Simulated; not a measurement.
Relaxation of the outer planes of the (110) surface of RuAl in its 1x1 cell (cut with top plane Al + Ru, bottom plane Al + Ru), outermost plane spacing 2.12 Å in the ideal cut.

These are PBE (plane waves to 420 eV, PAW) values and carry that method's errors.

Slab: 12 atoms, Al6Ru6, 10.6 Å thick at the start; k 12x9x1, smearing 0.1 eV, dipole-corrected; all atoms relaxed; symmetry of the start imposed; no spin, no spin-orbit, no U.

| plane | atoms | bulk spacing to the next (Å) | relaxed spacing (Å) | change (%) | rumpling (Å) |
|---|---|---|---|---|---|
| 1 | Al + Ru | 2.124 | 2.111 | -0.6 | 0.01 |
| 2 | Al + Ru | 2.124 | 2.114 | -0.5 | 0.00 |
